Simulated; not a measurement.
A periodic model of amorphous Al32O50H4 on rock-salt TaN (001): The frame is taken from a snapshot of dynamics held at 1350 K (mean kinetic temperature of the stretch 1371 K), run with the CHGNet potential and a short-range wall. O and N atoms were pushed apart under 1.9 Å during the dynamics, to hinder bonds among them. The film was packed at a set density and make-up, and crystal atoms are held in the hot stages. The stretch lasted under a few ps.

```
CELL_PARAMETERS angstrom
      8.83435     0.00000     0.00000
      0.00000     8.83435     0.00000
      0.00000     0.00000    21.04592
ATOMIC_POSITIONS crystal
  N  0.25771 0.07549 0.01624
  N  0.99074 0.26605 0.02497
  N  0.26158 0.55051 0.02428
  N  0.00828 0.74549 0.02397
  N  0.76680 0.99924 0.02159
  N  0.50298 0.31039 0.00971
  N  0.74573 0.54324 0.02324
  N  0.50631 0.79403 0.99981
  N  0.25000 0.25000 0.11920
  N  0.00000 0.00000 0.11920
  N  0.25000 0.75000 0.11920
  N  0.00000 0.50000 0.11920
  N  0.75000 0.25000 0.11920
  N  0.50000 0.00000 0.11920
  N  0.75000 0.75000 0.11920
  N  0.50000 0.50000 0.11920
  N  0.25000 0.00000 0.22414
  N  0.00000 0.25000 0.22414
  N  0.25000 0.50000 0.22414
  N  0.00000 0.75000 0.22414
  N  0.75000 0.00000 0.22414
  N  0.50000 0.25000 0.22414
  N  0.75000 0.50000 0.22414
  N  0.50000 0.75000 0.22414
  N  0.25602 0.23426 0.34520
  N  0.98377 0.98691 0.36399
  N  0.25173 0.72598 0.32302
  N  0.99770 0.51868 0.32310
  N  0.75996 0.20428 0.33917
  N  0.50569 0.98490 0.33783
  N  0.72091 0.76289 0.32581
  N  0.47832 0.46819 0.33180
  Ta 0.01458 0.99823 0.01300
  Ta 0.24476 0.31499 0.02307
  Ta 0.96296 0.48720 0.00505
  Ta 0.27252 0.78021 0.01503
  Ta 0.49376 0.03975 0.01975
  Ta 0.72991 0.23754 0.01547
  Ta 0.50409 0.53320 0.01204
  Ta 0.75016 0.76267 0.00757
  Ta 0.00000 0.25000 0.11920
  Ta 0.25000 0.00000 0.11920
  Ta 0.00000 0.75000 0.11920
  Ta 0.25000 0.50000 0.11920
  Ta 0.50000 0.25000 0.11920
  Ta 0.75000 0.00000 0.11920
  Ta 0.50000 0.75000 0.11920
  Ta 0.75000 0.50000 0.11920
  Ta 0.00000 0.00000 0.22414
  Ta 0.25000 0.25000 0.22414
  Ta 0.00000 0.50000 0.22414
  Ta 0.25000 0.75000 0.22414
  Ta 0.50000 0.00000 0.22414
  Ta 0.75000 0.25000 0.22414
  Ta 0.50000 0.50000 0.22414
  Ta 0.75000 0.75000 0.22414
  Ta 0.00747 0.25973 0.32895
  Ta 0.22954 0.99499 0.32445
  Ta 0.99088 0.78192 0.31985
  Ta 0.25795 0.50233 0.32255
  Ta 0.50449 0.21239 0.33331
  Ta 0.76136 0.97442 0.32326
  Ta 0.48578 0.72237 0.32189
  Ta 0.76356 0.49898 0.33361
  Al 0.87102 0.11092 0.56725
  Al 0.79895 0.63513 0.67587
  Al 0.79464 0.27417 0.85596
  Al 0.67676 0.35169 0.67827
  Al 0.31439 0.48900 0.50572
  Al 0.06660 0.79610 0.72386
  Al 0.60980 0.67948 0.46959
  Al 0.01438 0.41465 0.59163
  Al 0.25999 0.99425 0.92587
  Al 0.45827 0.28835 0.91288
  Al 0.64972 0.84904 0.60103
  Al 0.32581 0.62854 0.87151
  Al 0.95760 0.95209 0.45132
  Al 0.48809 0.19654 0.77914
  Al 0.46956 0.80336 0.73902
  Al 0.52729 0.97344 0.44045
  Al 0.59456 0.93674 0.85319
  Al 0.99083 0.74207 0.57048
  Al 0.97816 0.01464 0.83773
  Al 0.24933 0.24866 0.43151
  Al 0.25981 0.84484 0.47579
  Al 0.73294 0.21239 0.42708
  Al 0.96726 0.62287 0.82708
  Al 0.97981 0.52723 0.44219
  Al 0.18692 0.15032 0.55253
  Al 0.31352 0.82849 0.60925
  Al 0.15794 0.28934 0.83973
  Al 0.34303 0.32029 0.64405
  Al 0.56725 0.29092 0.52890
  Al 0.60183 0.52177 0.77614
  Al 0.77417 0.00070 0.70716
  Al 0.10428 0.16997 0.70481
  O  0.11665 0.35560 0.69449
  O  0.53829 0.30298 0.60989
  O  0.85174 0.44339 0.64316
  O  0.18452 0.46961 0.43904
  O  0.75702 0.00551 0.43265
  O  0.58039 0.27808 0.84227
  O  0.25509 0.26463 0.91439
  O  0.75354 0.24648 0.51285
  O  0.32173 0.26846 0.50788
  O  0.25122 0.14448 0.77155
  O  0.46397 0.04911 0.90827
  O  0.99116 0.62155 0.72900
  O  0.98167 0.20641 0.81329
  O  0.08266 0.78129 0.44894
  O  0.98774 0.82000 0.81198
  O  0.77205 0.60971 0.43233
  O  0.99078 0.01662 0.70077
  O  0.25961 0.86367 0.74313
  O  0.47885 0.79072 0.65210
  O  0.49176 0.77999 0.41717
  O  0.25597 0.13419 0.64237
  O  0.01904 0.22002 0.58546
  O  0.97726 0.55303 0.53977
  O  0.79535 0.47350 0.81134
  O  0.53730 0.20456 0.43992
  O  0.16916 0.49382 0.82495
  O  0.64514 0.77636 0.88581
  O  0.31314 0.00071 0.42342
  O  0.27775 0.80886 0.91277
  O  0.27419 0.96465 0.55161
  O  0.49581 0.99383 0.77658
  O  0.22273 0.46551 0.59077
  O  0.13967 0.76069 0.63693
  O  0.08463 0.15665 0.47769
  O  0.32814 0.69447 0.53321
  O  0.70329 0.18813 0.73446
  O  0.46371 0.39482 0.73151
  O  0.81806 0.33626 0.93823
  O  0.53124 0.50065 0.50762
  O  0.02068 0.99015 0.91960
  O  0.46401 0.65125 0.79832
  O  0.42888 0.48742 0.91196
  O  0.73013 0.03547 0.62434
  O  0.90995 0.33351 0.41285
  O  0.70145 0.81065 0.72211
  O  0.59468 0.85370 0.52311
  O  0.76018 0.04606 0.85985
  O  0.81284 0.74989 0.61280
  O  0.63184 0.55119 0.69392
  O  0.96524 0.92954 0.53489
  H  0.27621 0.97502 0.75047
  H  0.59228 0.67991 0.88545
  H  0.06979 0.46162 0.69397
  H  0.96809 0.58861 0.91390
```

Calculation: PBE, scalar-relativistic without spin-orbit coupling (plane waves to 420 eV, PAW). Sampling: a 2×2×1 Γ-centred mesh; Fermi-Dirac width 0.1 eV; no spin polarisation.

Task: What static pressure (without the ions' kinetic part) does the frame have on this sampling and cutoff?

Result: 0.72 GPa

Task: Which atoms bear the largest forces, and how large is the r.m.s. force component?

Result: O125 (4.96 eV/Å along [0.05, -0.92, -0.38]), O133 (4.80 eV/Å along [-0.18, -0.98, 0.10]), Ta61 (4.62 eV/Å along [-0.03, 0.58, -0.81]), N31 (4.50 eV/Å along [0.32, -0.94, 0.13]), Al81 (4.38 eV/Å along [-0.17, 0.99, 0.00]), O119 (4.02 eV/Å along [-0.15, 0.51, -0.85]), Al69 (3.95 eV/Å along [0.14, 0.54, 0.83]), O113 (3.94 eV/Å along [-0.68, -0.69, 0.22]). The r.m.s. component is 1.32 eV/Å.
